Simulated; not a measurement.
Consider this model of amorphous indium oxide (In$_{42}$O$_{63}$). The frame is taken from the quench, at a set temperature of 300 K (mean kinetic temperature of the stretch 302 K), run with the CHGNet potential and a short-range wall. O atoms were pushed apart under 1.9 Å during the dynamics, to hinder bonds among them. The volume is set by the preparation, not predicted. It is a model cell: composition and starting density were chosen by hand, and all elements were melted together. Levels lie close to the Fermi energy in this frame, and no moments were tried. The stretch lasted under a few ps.

```
CELL_PARAMETERS angstrom
     11.56313     0.00000     0.00000
      0.00000    11.56313     0.00000
      0.00000     0.00000    11.56313
ATOMIC_POSITIONS crystal
  In 0.34287 0.09435 0.83209
  In 0.16487 0.32142 0.89760
  In 0.66099 0.01622 0.76259
  In 0.64014 0.91082 0.33627
  In 0.18717 0.27457 0.32806
  In 0.51271 0.46370 0.48081
  In 0.94107 0.36965 0.42141
  In 0.05589 0.77326 0.37597
  In 0.38175 0.72745 0.43870
  In 0.80149 0.47729 0.64186
  In 0.24611 0.53738 0.26171
  In 0.21956 0.62061 0.93271
  In 0.25066 0.28089 0.60380
  In 0.86710 0.02826 0.15556
  In 0.46598 0.02140 0.55780
  In 0.98717 0.74426 0.08064
  In 0.69930 0.19496 0.48020
  In 0.15399 0.14090 0.11334
  In 0.60438 0.29228 0.77048
  In 0.49493 0.81235 0.87675
  In 0.51949 0.63117 0.19165
  In 0.97365 0.46034 0.14365
  In 0.44182 0.23614 0.30390
  In 0.70022 0.33526 0.16844
  In 0.96573 0.52021 0.86412
  In 0.56805 0.06400 0.04491
  In 0.18598 0.95881 0.61714
  In 0.60586 0.72124 0.61137
  In 0.40305 0.50673 0.74308
  In 0.28654 0.82560 0.09635
  In 0.06942 0.95153 0.86918
  In 0.95854 0.08625 0.41099
  In 0.91827 0.17654 0.68849
  In 0.69288 0.80536 0.07107
  In 0.90303 0.23058 0.95795
  In 0.78598 0.75516 0.82807
  In 0.41932 0.36409 0.04071
  In 0.80325 0.62529 0.34234
  In 0.11023 0.59218 0.60278
  In 0.91316 0.85610 0.60835
  In 0.65604 0.52732 0.93534
  In 0.25970 0.94931 0.32687
  O  0.95757 0.52222 0.51000
  O  0.93590 0.85867 0.79807
  O  0.99233 0.33577 0.82469
  O  0.31881 0.89303 0.50291
  O  0.62523 0.95374 0.16491
  O  0.58364 0.46871 0.11617
  O  0.19683 0.64842 0.41098
  O  0.49196 0.93817 0.72628
  O  0.13990 0.84489 0.22093
  O  0.39362 0.80871 0.26339
  O  0.59465 0.34189 0.36873
  O  0.73431 0.84426 0.67630
  O  0.50398 0.40790 0.87889
  O  0.67313 0.72575 0.25387
  O  0.27652 0.12547 0.26447
  O  0.64855 0.90889 0.92382
  O  0.54979 0.70792 0.04325
  O  0.50618 0.38837 0.64568
  O  0.24659 0.46360 0.62805
  O  0.28497 0.44407 0.94769
  O  0.09116 0.42964 0.28060
  O  0.05860 0.29644 0.04779
  O  0.11826 0.57011 0.78875
  O  0.88223 0.76580 0.44434
  O  0.84603 0.30357 0.58243
  O  0.76439 0.16598 0.08004
  O  0.83305 0.22836 0.36052
  O  0.73657 0.42918 0.80461
  O  0.96535 0.65749 0.24071
  O  0.69236 0.56706 0.51261
  O  0.80307 0.98574 0.31483
  O  0.08854 0.78873 0.59842
  O  0.54418 0.08644 0.39787
  O  0.86923 0.61588 0.73412
  O  0.28147 0.64217 0.11395
  O  0.79226 0.66494 0.98603
  O  0.53436 0.14491 0.87162
  O  0.82483 0.39288 0.03067
  O  0.33732 0.30499 0.44250
  O  0.82748 0.46049 0.26479
  O  0.31789 0.36535 0.20272
  O  0.07380 0.24966 0.48291
  O  0.04421 0.57130 0.01673
  O  0.52726 0.22397 0.12739
  O  0.02316 0.13936 0.24491
  O  0.78192 0.15899 0.81495
  O  0.37156 0.66688 0.83272
  O  0.86715 0.03724 0.56195
  O  0.07074 0.07147 0.71352
  O  0.55159 0.84740 0.48386
  O  0.13132 0.79466 0.97374
  O  0.09553 0.96545 0.43696
  O  0.61043 0.67061 0.80459
  O  0.86706 0.87027 0.07414
  O  0.41467 0.94021 0.99436
  O  0.01279 0.07251 0.00617
  O  0.45075 0.62534 0.57172
  O  0.43664 0.57087 0.33741
  O  0.60905 0.15056 0.63234
  O  0.31093 0.09636 0.61140
  O  0.28644 0.25809 0.77408
  O  0.23614 0.94789 0.80390
  O  0.28689 0.20262 0.99810
```

All values below come from PBE, scalar-relativistic without spin-orbit coupling (plane waves to 420 eV, PAW). Sampling: the zone centre alone; Fermi-Dirac width 0.02 eV; no spin polarisation. One k-point is coarse where levels lie close to the Fermi energy, as here: forces can move by some tenths of an eV/Å on a denser mesh.

What static pressure (without the ions' kinetic part) does the frame have on this sampling and cutoff?

-4.61 GPa

Which atoms bear the largest forces, and how large is the r.m.s. force component?

O59 (2.16 eV/Å along [-0.45, -0.04, -0.89]), In34 (2.01 eV/Å along [0.62, 0.16, 0.77]), In25 (1.92 eV/Å along [-0.88, -0.13, -0.45]), In26 (1.66 eV/Å along [-0.22, 0.54, -0.81]), In35 (1.59 eV/Å along [-0.80, 0.23, 0.55]), In20 (1.59 eV/Å along [-0.76, -0.61, -0.23]), In14 (1.53 eV/Å along [0.14, 0.95, -0.28]), O73 (1.43 eV/Å along [0.67, 0.11, 0.73]). The r.m.s. component is 0.53 eV/Å.
